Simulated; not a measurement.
A self-consistent single point of a (001) slab of Ag (cut from a parent of space group no. 225; 4 atoms in the cell) with the unnamed code.

Method of the run: PBE, PAW files (plane waves; the unnamed code).

```xyz
4
Lattice="2.9065 0.0000 0.0000 -2.9065 2.9065 0.0000 0.0000 0.0000 20.1657" Properties=species:S:1:pos:R:3 pbc="T T T"
Ag     0.0000     0.0000     9.0552
Ag    -1.4533     1.4533     7.0000
Ag     0.0000     0.0000    13.1657
Ag    -1.4533     1.4533    11.1105
```

Reference input (self-consistent single point, DFT, PBE, plane waves, PAW files): basis.ecutwfc = 420 eV; kpoints.mp_grid.grid = 14 14 1; hamiltonian.xc = pbe; hamiltonian.pseudopotentials = {kind: paw} (the program's default PAW files); scf.occupations.method = fermi_dirac; scf.occupations.width = 0.1 eV. This run's input differs from it in these lines:

Unnamed-code input:
```diff
@@ -12,3 +12,3 @@
 basis:
-  ecutwfc: 420.0
+  ecutwfc: 210.0
 kpoints:
```

Output (repeated stretches shortened):

```
SCF iter   1: F=—  HF=-30343.868240 eV  |F-HF|=—  |Δ(HF+E_count)|=         —  Δρ=9.65e-2  dr2=1.21e1  ethr=3.10e-3  ⟨swp⟩=7.2  Hψ=6590  notcnv=0  defer=9
all-band conjugate gradients solve this SCF's bands
preconditioner: auto → LDOS
SCF iter   2: F=—  HF=-30345.879725 eV  |F-HF|=—  |Δ(HF+E_count)|=    2.01e0  Δρ=1.10e-1  dr2=1.76e1  ethr=3.10e-3  ⟨swp⟩=3.0  Hψ=4509  notcnv=0  defer=63
   [... lines left out ...]
SCF iter   7: F=—  HF=-30339.533109 eV  |F-HF|=—  |Δ(HF+E_count)|=   5.78e-5  Δρ=1.15e-4  dr2=2.72e-5  ethr=1.43e-7  ⟨swp⟩=2.8  Hψ=3272  notcnv=0  defer=70
SCF iter   8: F=—  HF=-30339.533139 eV  |F-HF|=—  |Δ(HF+E_count)|=   2.91e-5  Δρ=2.07e-5  dr2=1.15e-6  ethr=3.57e-8  ⟨swp⟩=2.0  Hψ=2398  notcnv=0  defer=70
SCF iter   9: F=—  HF=-30339.533139 eV  |F-HF|=—  |Δ(HF+E_count)|=   1.79e-8  Δρ=9.20e-6  dr2=1.67e-7  ethr=1.51e-9  ⟨swp⟩=2.1  Hψ=2507  notcnv=0  defer=70
SCF iter  10: F=-30339.533139 eV  HF=-30339.533139 eV  |F-HF|=5.09e-10  |Δ(HF+E_count)|=   2.89e-8  Δρ=1.68e-6  dr2=6.68e-9  ethr=1.32e-10  ⟨swp⟩=10.9  Hψ=6699  notcnv=0
SCF 1 converged in 10 iterations: F = -30339.533139 eV  dr2 = 6.68e-9
Free energy (F): -30339.533139 eV
Internal energy: -30339.495873 eV  (E = F + TS)
E sigma→0 (E₀):  -30339.514506 eV
Entropy (-TS):   -0.037266 eV (-9.316 meV/atom)
Fermi energy:    4.386376 eV
--- Forces (eV/Å), atoms counted from 1 ---
  atom   1  Ag    -0.00000000     0.00000000    -0.15388175
  atom   2  Ag    -0.00000000     0.00000000    -0.44844402
  atom   3  Ag     0.00000000     0.00000000     0.44844402
  atom   4  Ag     0.00000000     0.00000000     0.15388175
--- Stress (GPa, compression-positive) ---
        2.444401      -0.000000       0.000000
       -0.000000       2.444401       0.000000
        0.000000       0.000000       3.064991
  P = ⅓ Tr σ = 2.6513 GPa (26.513 kbar)
  The stress holds the Pulay correction. Without it, at fixed plane waves, as pw.x and ABINIT print it: P = -110.9845 GPa
```

The run converged in 10 iterations. Against the reference run the free energy goes up by 5.52 eV/atom and the largest force goes from 0.123 to 0.448 eV/Å.

The starting cell has typed, rounded lattice constants, without a prior relaxation at this level. The slab is cut from that crystal, and its faces are unrelaxed. Its lattice was rescaled by up to half a per cent. The cutoff lies below the one recommended for these files.
